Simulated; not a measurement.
**WSi2: alloy series**

Take WSi$_{2}$ (space group I4/mmm, No. 139; a = 3.229 Å, c = 7.867 Å) as the base.

The other end (x = 1) is Os₂W (space group I4/mmm, No. 139; a hypothetical phase, not in the database extracts checked): 15.30 Å³/atom, gap zero; this end may not be an ambient phase.

Os replaces a fraction x of Si; each row is one arrangement (x, atoms in the cell, starting space group or random), fully relaxed.

All numbers come from PBE (PAW, no SOC).

Notes on the quantities. mixing energy: to 0.01 eV only: unlike meshes or grids; against an end that may be hypothetical; deviation of the volume from the linear: Vegard-type) interpolation.

| case | density | mixing energy | deviation of the volume from the linear |
|---|---|---|---|
| base | 9.72 g/cm³ | – | – |
| x(Os) = 0.375, 12 atoms, Pmm2 | 14.11 g/cm³ | … | … |
| x(Os) = 0.5, 12 atoms, Pnma | 15.50 g/cm³ | -0.18 eV/atom | -0.9 % |
| x(Os) = 0.5, 9 atoms, I4mm | 15.70 g/cm³ | -0.08 eV/atom | -2.1 % |
| x(Os) = 0.625, 12 atoms, P4mm | 17.13 g/cm³ | -0.21 eV/atom | -2.6 % |
| x(Os) = 0.625, 12 atoms, Cm | 16.37 g/cm³ | -0.02 eV/atom | +1.9 % |

Some entries are withheld; estimate them.


- x(Os) = 0.375, 12 atoms, Pmm2, mixing energy: -0.04 eV/atom
- x(Os) = 0.375, 12 atoms, Pmm2, deviation of the volume from the linear: -0.7 %

These are small ordered cells, not random alloys; other orderings at the same x differ. No phonon test of stability was made. The final runs are not spin-polarised. Os2W has a high density of states at the Fermi level and may be magnetic at this level. Under x(Os) = 0.375, 12 atoms, Pmm2, x(Os) = 0.5, 12 atoms, Pnma and x(Os) = 0.5, 9 atoms, I4mm and more the cell changed shape so far that it is another structure.
